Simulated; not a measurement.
# Thickness series in hypothetical CsCl type TaAs

The reference is TaAs in the CsCl type structure (space group Pm-3m, No. 221; a = 3.2145 Å; a hypothetical phase, not in the database extracts checked). Axes: x, y, z lie along the cube axes.

Free-standing slabs (2 atom(s) a layer) normal to [110] with 15 Å of vacuum; in-plane cell held at bulk.

Calculations: Kohn–Sham DFT with the PBE functional, run with PAW and 420 eV plane waves, no SOC.

Notes on the quantities. excess energy per area of both faces: slab less bulk energy over the cell's area: twice a surface energy; uncertain by up to 0.2 J/m²; layer's space group: with vacuum.

| change | excess energy per area of both faces | thickness between the outermost nuclei | layer's space group |
|---|---|---|---|
| 1 layer | – | – | Pmmm (No. 47) |
| 2 layers | 1.49 J/m² | 2.57 Å | Pmma (No. 51) |
| 3 layers | 2.5 J/m² | 4.72 Å | Pmmm (No. 47) |
| 4 layers | 2.0 J/m² | 7.12 Å | Pmma (No. 51) |
| 5 layers | 2.2 J/m² | 9.36 Å | Pmmm (No. 47) |
| 6 layers | 2.1 J/m² | 11.68 Å | Pmma (No. 51) |
| 7 layers | 2.1 J/m² | 13.95 Å | Pmmm (No. 47) |

The excess energy carries the mismatch between the slab's and the bulk's meshes. Stability against distortions was not tested. All final runs are without spin polarisation. TaAs has a high density of states at the Fermi level and may be magnetic at this level.
